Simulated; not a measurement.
**Effect of H interstitial (started 2.32 Å from the nearest host atom) on CoSi2**

Consider a 12-atom supercell of CoSi2 (space group Fm-3m, No. 225; a = 5.360 Å; non-magnetic) at its relaxed geometry.

It is then changed as follows: a neutral H interstitial (started 2.32 Å from the nearest host atom), atoms relaxed at fixed cell, starting from a slightly rattled geometry.

Calculations: Kohn–Sham DFT with the PBE functional, run with PAW and 420 eV plane waves, no SOC. Settings: 6×6×6 k-points, 0.05 eV Fermi–Dirac smearing.

| quantity | base | changed | shift |
|---|---|---|---|
| pressure | -0.1 GPa | 3.1 GPa | +3.2 GPa |
| largest displacement of a host atom from its site in the perfect cell | – | 0.09 Å | – |
| final site of the added atom | – | 1 Co at 1.47 Å | – |

In so small a cell the defect repeats every few ångströms: this is an ordered compound, not a dilute defect. The base was first relaxed from a moment of 3 μB on Co, which vanished; the Co atoms of the defect cell started without moments. Spin-polarised in the final run: H interstitial (started 2.32 Å from the nearest host atom); the other runs are not. The defect cell is spin-polarised and ends with 0.0 μB.
